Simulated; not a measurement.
Defect migration in monolayer 1H WS2: S vacancy, neutral cell. Method: PBE, PAW (plane waves to 420 eV).

48-site cell at the relaxed PBE lattice, the Γ point alone, smearing 0.01 eV, spin-restricted, no finite-size correction. Static, classical nuclei. Spin-orbit coupling is left out. The charge state is imposed; whether it is stable for some Fermi level was not computed. Forms of the defect that were not tried may lie lower.

Barriers: single points on a 2×2×1 k-point mesh through Γ at the bands' geometries (they differ from the bands' own by up to 0.08 eV, and are uncertain by about as much).

Relaxed starting cell (atoms counted from 1):

```yaml
crystal:
  lattice:
    - [12.74960, 0.00000, 0.00000]
    - [-6.37480, 11.04148, 0.00000]
    - [0.00000, 0.00000, 20.00000]
  atoms:
    - { symbol: W, position: [0.08570, 0.16363, 0.49700] }
    - { symbol: W, position: [0.08257, 0.41584, 0.50096] }
    - { symbol: W, position: [0.08256, 0.66792, 0.50096] }
    - { symbol: W, position: [0.08572, 0.92332, 0.49702] }
    - { symbol: W, position: [0.32605, 0.16362, 0.49701] }
    - { symbol: W, position: [0.33114, 0.41419, 0.49919] }
    - { symbol: W, position: [0.33196, 0.66659, 0.50060] }
    - { symbol: W, position: [0.33114, 0.91816, 0.49919] }
    - { symbol: W, position: [0.58139, 0.16674, 0.50096] }
    - { symbol: W, position: [0.58138, 0.41586, 0.50097] }
    - { symbol: W, position: [0.58272, 0.66659, 0.50060] }
    - { symbol: W, position: [0.58272, 0.91734, 0.50060] }
    - { symbol: W, position: [0.83345, 0.16674, 0.50095] }
    - { symbol: W, position: [0.83247, 0.41684, 0.50176] }
    - { symbol: W, position: [0.83346, 0.66793, 0.50096] }
    - { symbol: W, position: [0.83513, 0.91817, 0.49918] }
    - { symbol: S, position: [0.16600, 0.32701, 0.57746] }
    - { symbol: S, position: [0.16609, 0.58365, 0.57937] }
    - { symbol: S, position: [0.16598, 0.84017, 0.57746] }
    - { symbol: S, position: [0.40917, 0.08335, 0.57746] }
    - { symbol: S, position: [0.40914, 0.32703, 0.57746] }
    - { symbol: S, position: [0.41473, 0.58134, 0.57826] }
    - { symbol: S, position: [0.41473, 0.83459, 0.57826] }
    - { symbol: S, position: [0.66566, 0.08321, 0.57937] }
    - { symbol: S, position: [0.66454, 0.33286, 0.57972] }
    - { symbol: S, position: [0.66566, 0.58366, 0.57937] }
    - { symbol: S, position: [0.66797, 0.83459, 0.57826] }
    - { symbol: S, position: [0.92229, 0.08334, 0.57744] }
    - { symbol: S, position: [0.91643, 0.33286, 0.57972] }
    - { symbol: S, position: [0.91644, 0.58478, 0.57973] }
    - { symbol: S, position: [0.92230, 0.84020, 0.57745] }
    - { symbol: S, position: [0.16585, 0.08354, 0.41651] }
    - { symbol: S, position: [0.16392, 0.33192, 0.42077] }
    - { symbol: S, position: [0.16493, 0.58307, 0.42276] }
    - { symbol: S, position: [0.16392, 0.83322, 0.42078] }
    - { symbol: S, position: [0.41611, 0.08539, 0.42078] }
    - { symbol: S, position: [0.41609, 0.33190, 0.42078] }
    - { symbol: S, position: [0.41581, 0.58352, 0.42204] }
    - { symbol: S, position: [0.41580, 0.83350, 0.42204] }
    - { symbol: S, position: [0.66623, 0.08436, 0.42275] }
    - { symbol: S, position: [0.66602, 0.33362, 0.42310] }
    - { symbol: S, position: [0.66623, 0.58308, 0.42276] }
    - { symbol: S, position: [0.66578, 0.83349, 0.42203] }
    - { symbol: S, position: [0.91741, 0.08540, 0.42077] }
    - { symbol: S, position: [0.91570, 0.33362, 0.42309] }
    - { symbol: S, position: [0.91569, 0.58328, 0.42310] }
    - { symbol: S, position: [0.91744, 0.83325, 0.42078] }
```

End state 1 differs by these moves (Å; atoms that move under 0.08 Å are left out):

```json
[
 {"atom": "1", "element": "W", "Δx": "-0.04", "Δy": "0.03", "Δz": "0.08"},
 {"atom": "5", "element": "W", "Δx": "0.13", "Δy": "0.00", "Δz": "0.00"},
 {"atom": "9", "element": "W", "Δx": "-0.04", "Δy": "-0.03", "Δz": "-0.08"},
 {"atom": "17", "element": "S", "Δx": "-0.02", "Δy": "0.06", "Δz": "0.05"},
 {"atom": "19", "element": "S", "Δx": "0.09", "Δy": "0.00", "Δz": "0.00"},
 {"atom": "20", "element": "S", "Δx": "-3.01", "Δy": "0.00", "Δz": "0.00"},
 {"atom": "21", "element": "S", "Δx": "0.10", "Δy": "0.00", "Δz": "0.00"},
 {"atom": "24", "element": "S", "Δx": "-0.08", "Δy": "0.00", "Δz": "-0.04"},
 {"atom": "25", "element": "S", "Δx": "-0.02", "Δy": "-0.06", "Δz": "-0.05"},
 {"atom": "28", "element": "S", "Δx": "-0.08", "Δy": "0.00", "Δz": "0.04"},
 {"atom": "32", "element": "S", "Δx": "0.02", "Δy": "0.02", "Δz": "0.09"},
 {"atom": "36", "element": "S", "Δx": "0.02", "Δy": "-0.02", "Δz": "-0.09"}
]
```

Q: Give the forward and backward barriers to end state 1 at the level PBE, PAW.

A: forward 2.79 eV, backward 2.79 eV; at the saddle point atom 20 has neighbours S at 2.63; W at 2.27, W at 2.76, W at 2.79 Å. The saddle point's order was not checked, and it lies on a symmetry element of the cell, where a band can be held.
